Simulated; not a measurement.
For CdI₂ (P3m1, No. 156, 9 atoms in the cell; start mp-570437; another space group than a measured phase of this formula), LDA (PAW) gives:

```
Quantity                Value
-------------------  --------
lattice constant a    4.164 Å
lattice parameter c  19.971 Å
```

Question: What does PBE (plane waves, PAW) give for the same quantities?

Answer: 
- lattice constant a: 4.330 Å (goes up by 4.0 %)
- lattice parameter c: 23.223 Å (goes up by 16 %)

Changes are worked out from the printed values.

Unless a cell is named, each level is at its own relaxed cell (LDA 33.32, PBE 41.89 Å³/atom).

Caveats: the relaxation could not lower the start's symmetry, so the cell can be a saddle point above a distorted one (LDA, PBE). The program's density-functional and Hartree–Fock values are scalar-relativistic unless marked +SOC, with PAW data made under PBE.

A start named mp-… is a Materials Project structure, which need not be a measured phase.
